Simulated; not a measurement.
## Ag: strain along the normal

Ag (fcc, Fm-3m, 17.847 Å³/atom at rest) under an equal strain ε in the (001) plane with the normal axis free, as in a coherent film. PBE in a plane-wave DFT program (PAW, default set), 420 eV, 27×27×27 Γ-centred mesh, Fermi-Dirac smearing 0.10 eV; ions are relaxed within the symmetry of each cell.

Here s stands for strain and y for normal strain.

| strain (%) | normal strain (%) |
|---|---|
| -3.00 | ? |
| -1.50 | 2.21 |
| -1.00 | 1.48 |
| -0.50 | 0.74 |
| 0.00 | 0.00 |
| 0.50 | -0.75 |
| 1.00 | -1.50 |
| 1.50 | -2.24 |

**Question.** Using a straight line, estimate the missing y at s = -3.00 from the other rows, showing the fit.

**Answer.** Means: s 0, y -0.009. About the means, the sum of products is -10.400 and the sum of squares of s is 7.0000; the slope is their ratio. Least squares gives y = -0.009 - 1.4857·s. Residuals (row less fit): -0.010, 0.003, 0.006, 0.009, 0.002, -0.005, -0.002; standard error 0.007 (degrees of freedom: 5). The slope, -1.49 ± 0.00, is the elastic response of the normal axis, −2C12/C11 for this plane. At the withheld row, y = -0.009 - 1.4857 × (-3.0) = 4.448%. The calculation gives 4.32%, 0.128% below the prediction (2.0 % of the range of y in the table). The row lies outside the fitted rows, so this is an extrapolation. From the scatter of the fitted rows alone, a prediction at this place has a standard error of 0.011%, so the miss is 11.6 times that.

One order more, fitted to all 13 runs of the series, follows each within 0.02, so the miss is the next term of a smooth law. In a metal these values are sensitive to mesh and smearing; energies are taken to zero smearing, stresses follow the free energy. Rows are the converged runs of the series near zero and its far end; series whose fitted rows scatter by over a few per cent of the range, as at a crossing or softening among them, aren't shown in this form. Most that stay on the fit to the last digits aren't either.
